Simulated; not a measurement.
## Parameter sweep on a (101) slab of AgI (cut from a parent of space group no. 186; 16 atoms in the cell)

```
AgI
1.0
    4.46122     0.00000     0.00000
   -2.23061    15.59587     0.00000
    0.00000     0.00000    22.85040
Ag I
8 8
Cartesian
  3.16201   2.33275  11.06951
  0.93140  10.60923   9.17901
  0.93140   4.15958  10.19859
 -1.29921  11.79800  10.82880
  0.93140   1.37565  14.85041
 -1.29920   9.65213  12.95999
  3.16201   3.20247  13.97951
  0.93140  10.84089  14.60970
  0.93140  13.36381   9.89050
  0.93140   6.04443   7.99999
  0.93140   1.40676   9.48760
  3.16201   9.04517  10.11779
 -1.29921  12.40672  13.67139
  3.16201   5.08733  11.78100
  3.16201   0.44966  13.26850
  0.93140   8.08807  13.89871
```

Base run A: the program with PBE, PAW files, self-consistent single point.

Its settings: kpoints.mp_grid.grid = 3 3 1; hamiltonian.xc = pbe; hamiltonian.pseudopotentials = {kind: paw} (the program's default PAW files); scf.occupations.method = gaussian; scf.occupations.width = 0.0147 Ry.

The starting cell comes from a database of computed structures (which also holds hypothetical and non-ambient phases and stackings), without a prior relaxation at this level. The slab is cut from that crystal, and its faces are unrelaxed. Its lattice was rescaled in the plane by a random factor within 2.5 % of one. Spin polarisation is off, though cut faces can carry moments. The two faces of this cut differ, and no dipole correction was used.

ΔF is the free energy per atom less that of run A. 

Run A gave: largest force (eV/Å) 0.780; TS (meV/atom) 6.3; k-points 4.

Runs:
- B: kpoints.mp_grid.grid, scf.occupations.width = 1 1 1, 0.0022 Ry
- C: kpoints.mp_grid.grid, scf.occupations.width = 1 1 1, 0.0073 Ry
- D: kpoints.mp_grid.grid, scf.occupations.width = 1 1 1, 0.022 Ry
- E: kpoints.mp_grid.grid, scf.occupations.width = 2 2 1, 0.0022 Ry
- F: kpoints.mp_grid.grid, scf.occupations.width = 2 2 1, 0.0073 Ry
- G: kpoints.mp_grid.grid, scf.occupations.width = 2 2 1, 0.022 Ry
- H: kpoints.mp_grid.grid, scf.occupations.width = 3 3 1, 0.0022 Ry
- I: kpoints.mp_grid.grid, scf.occupations.width = 3 3 1, 0.0073 Ry
- J: kpoints.mp_grid.grid, scf.occupations.width = 3 3 1, 0.022 Ry
- K: kpoints.mp_grid.grid, scf.occupations.width = 4 4 1, 0.0022 Ry
- L: kpoints.mp_grid.grid, scf.occupations.width = 4 4 1, 0.0073 Ry
- M: kpoints.mp_grid.grid, scf.occupations.width = 4 4 1, 0.022 Ry

### Question
What does run I change against A?

### Answer
The free energy goes up by 2.7 meV/atom and the largest force goes from 0.780 to 0.794 eV/Å.

```
run  ΔF (meV/atom)  largest force (eV/Å)  TS (meV/atom)  k-points
---  -------------  --------------------  -------------  --------
A             0.00                 0.780            6.3         4
B            519.9                 1.861            1.4         1
C            516.5                 1.842            5.1         1
D            504.2                 1.781           21.1         1
E             43.3                 0.787            1.0         3
F             40.9                 0.778            3.6         3
G             32.5                 0.735           14.5         3
H              4.2                 0.792            0.6         4
I              2.7                 0.794            2.3         4
J             -3.8                 0.753           13.4         4
K            -1.85                 0.787            0.3         7
L             -2.7                 0.793            1.4         7
M             -9.0                 0.736           13.7         7
```

Keys are those of the program.
